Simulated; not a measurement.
MgS: element substitutions

Consider MgS in the rock salt structure (space group Fm-3m, No. 225; a = 5.230 Å).

Each row replaces one element on all its sites; cell and atoms are relaxed.

Calculations: PBE, without spin-orbit coupling.

```tsv
case	density	shortest interatomic distance	band gap
base	2.62 g/cm³	2.615 Å	2.76 eV
S → Se	[?]	[?]	[?]
S → Cl	1.95 g/cm³	[?]	zero
S → Mo	5.36 g/cm³	2.650 Å	zero
```

Q: What belongs in the blanks?

A: 
- S → Se, density: 4.10 g/cm³
- S → Se, shortest interatomic distance: 2.754 Å
- S → Se, band gap: 1.77 eV
- S → Cl, shortest interatomic distance: 2.941 Å

Whether these cells are dynamically stable was not tested. As relaxed here, MgCl and MgMo are hypothetical phases, not in the database extracts checked. All final runs are without spin polarisation. An odd electron count without spin: MgCl. MgMo has a high density of states at the Fermi level and may be magnetic at this level.
